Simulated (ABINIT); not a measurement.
Troubleshooting ABINIT: a failed run on a (100) slab of Hf (cut from a parent of space group no. 194; 4 atoms in the cell). The aim is a self-consistent single point with DFT, PBE, plane waves, norm-conserving pseudopotentials (PseudoDojo nc-sr-05 PBE standard).

Cell that was meant: a = 3.1633 Å, b = 4.9991 Å, c = 16.6078 Å, α = 90.00°, β = 90.00°, γ = 90.00°.

Part of the input:

```
shiftk 0 0 0
nstep 60
toldfe 1.0e-09
tolvrs 1.0e-08
diemac 10
prtwf 0
prtden 0
```

Output (repeated stretches shortened):

```
 Netcdf library supports MPI-IO
-instrng: 31 lines of input have been read from file run.abi

 For atom type 1, psp file is ./Hf.upf

 inpspheads: deduce mpsang = 4, n1xccc = 2501.

=======================================================
 invars1m : enter jdtset= 0
  xred   is defined in input file
 ingeo: takes atomic coordinates from input array xred

--- !COMMENT
src_file: m_symfind.F90
src_line: 823
message: |
    The tolerance on symmetries =   1.000E-05 is bigger than 1.0e-8.
    In order to avoid spurious effects, the atomic coordinates have been
    symmetrized before storing them in the dataset internal variable.
    So, do not be surprised by the fact that your input variables (xcart, xred, ...)
    do not correspond exactly to the ones echoed by ABINIT, the latter being used to do the calculations.
    This is not a problem per se.
    Still, in order to avoid this symmetrization (e.g. for specific debugging/development), decrease tolsym to 1.0e-8 or lower,
    or (much preferred) use input primitive vectors that are accurate to better than 1.0e-8.
    This message will only be printed once, even if there are other datasets where tolsym is bigger than 1.0e-8.
...

 symlatt: the Bravais lattice is oP (primitive orthorhombic)
 symspgr: spgroup=  59  Pm m n   (=D2h^13)
 Perdew, Burke & Ernzerhof
 J. P. Perdew, K. Burke, and M. Ernzerhof, Phys. Rev. Lett. 77, 3865 (1996)
 J. P. Perdew, K. Burke, and M. Ernzerhof, Phys. Rev. Lett. 78, 1396 (1997)
 Perdew, Burke & Ernzerhof
 J. P. Perdew, K. Burke, and M. Ernzerhof, Phys. Rev. Lett. 77, 3865 (1996)
 J. P. Perdew, K. Burke, and M. Ernzerhof, Phys. Rev. Lett. 78, 1396 (1997)

--- !ERROR
src_file: m_invars2.F90
src_line: 3384
mpi_rank: 0
message: |
    Only one of the tolXXX variables may be defined at once.
    Action: check values of tolvrs, toldfe, tolrff and toldff.
...

 abinit_abort: decision taken to exit. Check above messages for more info
Abort(13) on node 0 (rank 0 in comm 0): application called MPI_Abort(MPI_COMM_WORLD, 13) - process 0

--- !ERROR
src_file: m_invars2.F90
src_line: 3384
mpi_rank: 0
message: |
    Only one of the tolXXX variables may be defined at once.
    Action: check values of tolvrs, toldfe, tolrff and toldff.
...
```

Problem. Read the log: what does the program object to, and what is the fix?

Solution. The fault is two stopping criteria at once. The program does not take these two tolerances for the self-consistent loop together. To fix it, keep one tolerance. The program stopped before any SCF iteration.

An input that runs soundly differs in these lines (not the only fix; some lines may just follow from the change or write a value another way):
```diff
-tolvrs 1.0e-08
```

With that input, the run converged in 26 iterations: free energy E − TS -6135.70 eV; Fermi level (on the code's own zero) 1.25 eV; pressure averaged over the cell with its vacuum -3.15 GPa; largest force (vector length) 1.562 eV/Å (DFT, PBE, plane waves, norm-conserving pseudopotentials (PseudoDojo nc-sr-05 PBE standard)).

On the sound input: the starting cell comes from a database of computed structures (which also holds hypothetical and non-ambient phases and stackings), without a prior relaxation at this level. The slab is cut from that crystal, and its faces are unrelaxed. Its lattice was rescaled in the plane by a random factor within 2.5 % of one. Forces in this geometry exceed 1 eV/Å. Without a gap this mesh is coarse (it stands for a supercell whose shortest in-plane vector is 15 Å).
